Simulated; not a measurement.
Start from CaO in the rock salt structure (space group Fm-3m, No. 225; a = 4.7670 Å). Axes: x, y, z lie along the cube axes.

Computed with PBEsol, without spin-orbit coupling.

Strains are applied to the cell and any free atomic positions relax.

One change was made to it. Results:

The energy goes up by 37 meV/atom; the band gap falls by 0.06 eV (3.54 eV → 3.48 eV).

### Question
Which change produced these results?
A) isotropic strain −2.76 %
B) isotropic strain −0.16 %
C) strain tensor (xx, yy, zz, yz, xz, xy) = (−0.71, −1.73, −0.43, +0.90, +1.53, +0.75) %

### Answer
A, isotropic strain −2.76 %. For comparison, the energy relative to the base in the other runs: isotropic strain −0.16 % gives +0.1 meV/atom; strain tensor (xx, yy, zz, yz, xz, xy) = (−0.71, −1.73, −0.43, +0.90, +1.53, +0.75) % gives +9.9 meV/atom.

No phonon test of stability was made. The base started in Cmce and relaxed to Fm-3m at this level.
